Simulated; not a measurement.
**fcc Pd (0 0 1) on tetragonal PbTiO3 (0 0 1) (film strained to the substrate, started from cuts of the bulks and a machine-learned relaxation; slabs Pb3Ti3O9 and Pd12, which can lie off the formulas)**

A periodic stack without vacuum, fcc Pd (0 0 1) on tetragonal PbTiO3 (0 0 1) (film strained to the substrate, started from cuts of the bulks and a machine-learned relaxation; slabs Pb3Ti3O9 and Pd12, which can lie off the formulas): substrate slab Pb3Ti3O9, film Pd12, surface cells [[0, 1], [-1, 0]] and [[0, -1], [2, 1]], film strained by -2.7 and -2.7 %, outermost planes O/Pb and Pd/Pd as cut, which need not be the usual terminations and can put a slab off its formula.

The start was prepared with a machine-learned potential, and the result is one local minimum, with the in-plane cell held and forces under 0.04 eV/Å; the film can end far from its bulk form.

Computed with PBE (plane waves to 420 eV, PAW). Spin–orbit coupling is left out; the runs are not spin-polarised. Its k-point mesh 8×8×1, Fermi–Dirac width 0.05 eV.

- interface area = 14.7 Å²
- period = 27.75 Å
- heights between the nearest atoms of the two slabs at the two interfaces = 2.16 and 1.63 Å
- Pb–Pd contacts across the interfaces within 1.22 times the sum of covalent radii = 4, mean 2.89 Å
- O–Pd contacts across the interfaces within 1.22 times the sum of covalent radii = 2, mean 2.14 Å

```xyz
27
Lattice="3.8389 -0.0001 -0.0215 -0.0001 3.8388 -0.0425 -0.7989 1.2846 27.7428" Properties=species:S:1:pos:R:3 pbc="T T T"
Pb    -0.2680     3.7146     4.6274
Ti     1.6367     1.7716     2.5321
O      1.6182     1.7521     0.7832
O      1.6450     3.6975     3.0757
O     -0.2759     1.7782     3.1081
Pb    -0.2306     3.7691     9.4965
Ti     1.6758     1.8263     7.3991
O      1.6657     1.8070     5.6730
O      1.6792     3.7521     7.9401
O     -0.2403     1.8326     7.9720
Pb    -0.2153     3.8264    14.4525
Ti     1.6984     1.8808    12.2637
O      1.6893     1.8618    10.5378
O      1.7019     3.8065    12.8250
O     -0.2175     1.8865    12.8576
Pd     1.7119     1.9589    18.6823
Pd    -0.2080     3.8795    18.7016
Pd    -0.2177     1.9343    16.6334
Pd     1.7038     3.8548    16.6013
Pd     1.7333     2.0062    22.8097
Pd    -0.1860     3.9254    22.7886
Pd    -0.1947     1.9834    20.7618
Pd     1.7215     3.8995    20.7298
Pd     1.7763     2.0308    26.9008
Pd    -0.1849     3.9922    26.8942
Pd    -0.1817     2.0245    24.8606
Pd     1.7504     3.9562    24.8303
```
